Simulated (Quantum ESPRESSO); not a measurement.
A working Quantum ESPRESSO input for the (001) slab of NaCl (cut from a parent of space group no. 225; 8 atoms in the cell) (DFT, LDA (PZ), plane waves, GBRV 1.5 ultrasoft (LDA) pseudopotentials):

```fortran
&control
    calculation = 'scf',
    prefix = 'run',
    outdir = './out',
    pseudo_dir = './',
    tprnfor = .true.,
    tstress = .true.,
/
&system
    ibrav = 0,
    nat = 8,
    ntyp = 2,
    ecutwfc = 40,
    ecutrho = 200,
    occupations = 'smearing',
    smearing = 'marzari-vanderbilt',
    degauss = 0.019992,
/
&electrons
    conv_thr = 1e-10,
    mixing_beta = 0.5,
/
ATOMIC_SPECIES
Cl    35.4500  cl_lda_v1.4.uspp.F.UPF
Na    22.9898  na_lda_v1.5.uspp.F.UPF
ATOMIC_POSITIONS bohr
Cl   -3.63325384    3.73501511   18.41438193
Cl   -0.10054414    0.06152868   13.13327489
Cl   -3.76913217    3.76330785   29.10141217
Cl    0.07392403    0.00837059   23.89897611
Na    0.06934671   -0.08434806   18.66067286
Na   -3.78752357    3.72513617   13.14245317
Na    0.03391545    0.05904215   29.02933939
Na   -3.82088645    3.66610149   23.80474012
K_POINTS automatic
5 4 1  0 0 0
CELL_PARAMETERS angstrom
   3.95140500     0.00000000     0.00000000
  -3.95140500     3.95140500     0.00000000
   0.00000000     0.00000000    22.38220000
```

The run converged in 10 iterations: free energy E − TS -7002.8829 eV; top of the valence band (on the code's own zero) -2.80 eV; gap on the k-point mesh 4.68 eV; pressure averaged over the cell with its vacuum -1.10 GPa; largest force (vector length) 0.246 eV/Å. Each of these slips is then made, one at a time:

(1)
```diff
-    pseudo_dir = './',
+    pseudo_dir = './pseudo/',
```

(2)
```diff
-    ecutrho = 200,
+    ecutrho = 40,
```

Task: How does each altered input end?

Result: 
(1) A wrong folder for the potentials. The program stopped before any SCF iteration.
```
Error in routine readpp (1):
file ./pseudo/cl_lda_v1.4.uspp.F.UPF not found
```

(2) A density cutoff or grid that is too coarse. The program stopped before any SCF iteration.
```
Error in routine set_cutoff (1):
ecutrho <= ecutwfc?!?
```

The starting cell comes from a database of computed structures (which also holds hypothetical and non-ambient phases and stackings), without a prior relaxation at this level. The slab is cut from that crystal, and its faces are unrelaxed. Its atoms were displaced at random. Spin polarisation is off, though cut faces can carry moments; a gap of a slab can lie between surface states.

Left out of this page: 2 runs of the series outside the window shown, repeating another row's setting, or not comparable; 1 run of the series unsound by tests on forces, stress, charge or solver warnings.
